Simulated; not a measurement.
The reference is SiS₂ in the 2H-MoS2 type structure (space group P6_3/mmc, No. 194; a = 3.224 Å, c = 12.153 Å; a hypothetical phase, not in the database extracts checked; layered, stacked along the Cartesian z axis).

Method: r2SCAN+rVV10 (PAW; 500 eV plane waves; spin-orbit coupling left out).

Base values:

```
Quantity  Result
--------  ------
Band gap    zero
```

One thing is altered: the layers are restacked (one layer a cell, next layer not shifted, start P-6m2; a/√3 is a third of the long diagonal of a hexagonal layer's cell, and shifts in brackets are in units of the in-plane vectors) and relaxed.

Starting cell:

```xyz
3
Lattice="-1.6121 -2.7922 0.0000 -1.6121 2.7922 0.0000 0.0000 0.0000 -6.0766" Properties=species:S:1:pos:R:3 pbc="T T T"
S     -1.6121    -0.9307     0.0000
Si    -1.6121     0.9307    -4.6282
S     -1.6121    -0.9307    -3.1799
```

Problem. What happens to the energy relative to the base?

Solution. The energy grows by 0.02 eV/atom (to 0.01 eV only: unlike meshes or grids).

Problem. Predict the new band gap.

Solution. The band gap changes from zero to 0.22 eV.

Problem. What happens to the gap character?

Solution. The gap character (in this cell's own zone, which can be folded) is indirect, Γ → M.

Whether these cells are dynamically stable was not tested. The final runs are not spin-polarised. Gaps under 0.05 eV, about the width of the smearing, are given as zero. The zero or small gap of SiS2 can change with the level of theory. Labels are those of the standard path for the cell's own space group.
